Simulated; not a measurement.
Base system: BaTiO$_{3}$ (space group P4mm, No. 99; a = 3.955 Å, c = 4.044 Å).

Level of theory: DFT with PBEsol, PAW potentials and a 420 eV plane-wave cutoff, no SOC.

Before the change:

The volume per atom is 12.65 Å³ and the band gap is 1.85 eV. The gap character is indirect, A → Γ.

One thing is altered: Be takes the place of Ba on all its sites; the structure is relaxed again.

Problem. How does this affect the electron mass, volume per atom, band gap and gap character?

Solution. The electron mass is 1.6 mₑ along c, 1.1 mₑ across (at A); the volume per atom falls by 0.449 Å³ to 12.21 Å³; the band gap rises by 1.12 eV, from 1.85 eV to 2.97 eV; the gap character goes from indirect, A → Γ to indirect, Z → A.

Masses are band curvatures over ±0.01 Å⁻¹ around the edge. No phonon test of stability was made. As relaxed here, TiBeO3 is a hypothetical phase, not in the database extracts checked. The final runs are not spin-polarised. TiBeO3 changed shape or symmetry markedly on relaxing and may have left the parent's structure type.
